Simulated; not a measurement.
Unnamed-code run on InH (P6_3mc, 4 atoms in the cell): self-consistent single point.

Method: PBEsol with spin-orbit coupling, PAW files made with PBE (plane waves; the unnamed code).

```yaml
crystal:
  lattice:
    - [3.43086, 0.00000, 0.00000]
    - [-1.71543, 2.97121, 0.00000]
    - [0.00000, 0.00000, 6.74451]
  atoms:
    - { symbol: In, position: [0.33333, 0.66667, 0.34358] }
    - { symbol: In, position: [0.66667, 0.33333, 0.84358] }
    - { symbol: H, position: [0.33333, 0.66667, 0.03142] }
    - { symbol: H, position: [0.66667, 0.33333, 0.53142] }
```

Reference input (self-consistent single point, DFT, PBEsol, plane waves, PAW files made with PBE): kpoints.mp_grid.grid = 8 8 4; hamiltonian.xc = pbesol; hamiltonian.pseudopotentials = {kind: paw} (the program's default PAW files); scf.occupations.method = gaussian; scf.occupations.width = 0.136 eV. This run's input differs from it in these lines:

Unnamed-code input:
```diff
@@ -18,3 +18,6 @@
     paw: { folder: ./paw }
-    kind: paw
+    kind: paw_fr
+magnetization:
+  noncollinear: true
+  spin_orbit: true
 scf:
```

Output (repeated stretches shortened):

```
SCF iter   1: F=—  HF=-11084.607992 eV  |F-HF|=—  |Δ(HF+E_count)|=         —  Δρ=3.14e-2  dr2=9.88e-1  dr2_m=0.00e0 (ungated)  ethr=3.10e-3  |M|=0.00e0 ∫|m|=0.00e0 μB  |m|>n=0.0e0 m-floor=0.0e0 τ_xc=0.0e0  β_m=0.30  ⟨swp⟩=6.6  Hψ=5808  notcnv=0
all-band conjugate gradients solve this SCF's bands
preconditioner: auto → Kerker (q_TF=auto, 2.349 Å⁻¹)
spin=Noncollinear: Kerker preconditioning applied to the charge; magnetization (m_x, m_y, m_z) channels mix plain (no charge-response kernel on spin).
   [... lines left out ...]
SCF iter   7: F=—  HF=-11084.244946 eV  |F-HF|=—  |Δ(HF+E_count)|=   3.60e-7  Δρ=1.16e-5  dr2=1.28e-7  dr2_m=0.00e0 (ungated)  ethr=1.01e-8  |M|=0.00e0 ∫|m|=0.00e0 μB  |m|>n=0.0e0 m-floor=0.0e0 τ_xc=0.0e0  β_m=0.99  ⟨swp⟩=2.9  Hψ=1857  notcnv=0  defer=91
SCF iter   8: F=-11084.244946 eV  HF=-11084.244946 eV  |F-HF|=8.95e-10  |Δ(HF+E_count)|=   2.26e-8  Δρ=1.81e-6  dr2=2.38e-9  dr2_m=0.00e0 (ungated)  ethr=3.57e-10  |M|=0.00e0 ∫|m|=0.00e0 μB  |m|>n=0.0e0 m-floor=0.0e0 τ_xc=0.0e0  ⟨swp⟩=9.2  Hψ=4410  notcnv=0
SCF 1 converged in 8 iterations: F = -11084.244946 eV  dr2 = 2.38e-9
Magnetization: |M| = 0.0000 μB,  M = (+0.0000, +0.0000, +0.0000) μB
Absolute magnetization: 0.0000 μB (∫|m|)
  site 0: m = (+0.0000, +0.0000, +0.0000) μB, |m| = 0.0000 μB  (R = 0.87 Å)
  site 1: m = (+0.0000, +0.0000, +0.0000) μB, |m| = 0.0000 μB  (R = 0.87 Å)
  site 2: m = (+0.0000, +0.0000, +0.0000) μB, |m| = 0.0000 μB  (R = 0.87 Å)
  site 3: m = (+0.0000, +0.0000, +0.0000) μB, |m| = 0.0000 μB  (R = 0.87 Å)
Free energy (F): -11084.244946 eV
Internal energy: -11084.221972 eV  (E = F + TS)
E sigma→0 (E₀):  -11084.233459 eV
Entropy (-TS):   -0.022974 eV (-5.743 meV/atom)
Fermi energy:    7.456366 eV
--- Forces (eV/Å), atoms counted from 1 ---
  atom   1  In     0.00000000     0.00000000    -0.03211604
  atom   2  In     0.00000000    -0.00000000    -0.03211604
   [... lines left out ...]
  atom   4  H      0.00000000    -0.00000000     0.03212886
--- Stress (GPa, compression-positive) ---
       -2.606127       0.000000       0.000000
        0.000000      -2.606127      -0.000000
        0.000000      -0.000000      -2.962904
  P = ⅓ Tr σ = -2.7251 GPa (-27.251 kbar)
  The stress holds the Pulay correction. Without it, at fixed plane waves, as pw.x and ABINIT print it: P = -2.7909 GPa
```

The run converged in 8 iterations. Against the reference run the pressure moves little (-2.66 to -2.73 GPa) and the largest force moves little (0.029 to 0.032 eV/Å).

The starting cell comes from a database of computed structures (which also holds hypothetical and non-ambient phases and stackings), without a prior relaxation at this level. The unnamed code's pressure includes its estimate of the finite-basis (Pulay) stress.
